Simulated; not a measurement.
Functionals compared on NH2 on the 1x1 (111) surface of fcc Ag, one in a 2x2 cell, started at the site 'bridge Ag-Ag (span 2.9 Å)', in the program (plane waves, PAW). The structure was relaxed with PBE; the other rows are single points on it, each with its references at the same level. Cutoff 420 eV (500 eV for r2SCAN).

Model: 19-atom slab, 7.1 Å thick at the start under the adsorbate (thin: gaps and levels are the slab's own), 6x6x1 mesh, Fermi-Dirac 0.1 eV, dipole correction, 8 atoms held, the rest relaxed; start symmetry kept, larger cells not searched; spin-polarised, no spin-orbit, no U, no dispersion correction. The starting moment vanished. At the end it is bonded to 2 Ag. In PBE it is, or lies within 0.03 eV of, the lowest of the starts that converged. These notes are the PBE run's. r2SCAN: The program's check for a lower electronic state was not made. Adsorption energies are against NH3(g) − ½ H2(g). A negative adsorption energy means that the adsorbate is more stable on the surface than in its reference.

| functional | adsorption energy (eV) | work function of the top face (eV) | change of the work function (eV) | magnetic moment of the cell (μB) | rough cost of the single point |
|---|---|---|---|---|---|
| PBE | 0.95 | 3.86 | -0.58 | 0.00 | – |
| RPBE | 1.15 | 3.74 | -0.51 | 0.00 | about 11 core-minutes (a rough figure) |
| r2SCAN | ___ | ___ | ___ | 0.00 | around 23 core-minutes (rough) |

### Question
Fill in the missing entries.

### Answer

- r2SCAN, adsorption energy (eV): 0.75
- r2SCAN, work function of the top face (eV): 3.88
- r2SCAN, change of the work function (eV): -0.52

The program is a code for electronic structure.
